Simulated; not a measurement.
Take InP in the zinc blende structure (space group F-43m, No. 216; a = 5.8782 Å) as the base.

Now apply this change: every In is replaced by Al, then cell and atoms are relaxed.

Levels (PAW): PBEsol (420 eV, spin-orbit coupling left out); r2SCAN (500 eV, no spin-orbit coupling).

The geometry is relaxed with PBEsol.

* **PBEsol band gap**: 1.45 eV
* **PBEsol pressure**: 0.00 GPa
* **PBEsol smallest direct gap**: 3.15 eV
* **PBEsol electron mass**: 0.77 mₑ along k, 0.24 mₑ across (at X)

**Question.** Predict the band gap, pressure, smallest direct gap and electron mass from r2SCAN.

**Answer.** The band gap goes up by 0.47 eV (1.45 eV → 1.92 eV); the pressure goes from zero to 0.40 GPa; the smallest direct gap increases by 0.80 eV (3.15 eV → 3.95 eV); the electron mass changes from 0.77 mₑ along k, 0.24 mₑ across (at X) to 0.76 mₑ along k, 0.25 mₑ across (at X).

Single points use the geometry relaxed with PBEsol. Their cutoffs differ, which shifts pressures a little. Effective masses come from finite differences of ±0.01 Å⁻¹. Along k means along the line from Γ to the band edge. Stability against distortions was not tested.
